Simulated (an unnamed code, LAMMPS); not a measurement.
Liquid Al, 864 atoms, one frame of classical dynamics at 1300 K, cell scaled from the potential's lattice parameter to the PBE one and held

Cell 25.21 × 25.21 × 25.21 Å, Al864, 864 atoms. Prepared with Mendelev's EAM (Al_mm.eam.fs) (LAMMPS): 30 ps at 1300 K at fixed volume, last frame. 

The numbers are results of PBE, support functions at accuracy medium on the grid of 420 eV (PAW; the unnamed code), not measurements.

Basis: localised support functions (accuracy medium) on a full density matrix. k-points: zone centre alone; occupations: Fermi-Dirac, 0.11 eV; spin polarisation not allowed. Spin-orbit coupling is left out.

```
Item                                                                                                                                                                                                                                             Value
------------------------------------------------------------------------------------------------------  ----------------------------------------------------------------------------------------------------------------------------------------------
energy of this one frame (with the electrons' smearing term) over the static perfect crystal, per atom                                                                                                                                   0.353 eV/atom
coordination (neighbours within 2.982 Å)                                                                0.1 % 0-fold, 0.3 % 2-fold, 2.5 % 3-fold, 9.8 % 4-fold, 18.4 % 5-fold, 30.1 % 6-fold, 24.3 % 7-fold, 9.8 % 8-fold, 4.3 % 9-fold, 0.2 % 10-fold
Al-Al bonds, mean ± spread                                                                                                                                                                                                             2.719 ± 0.174 Å
bond angles, mean ± spread                                                                                                                                                                                                               99.1° ± 32.2°
pressure (static part)                                                                                                                                                                                                                        3.82 GPa
cost of the final run                                                                                                                                                               about 100 core-minutes (a rough figure), 13 SCF iterations, 18 GiB
```
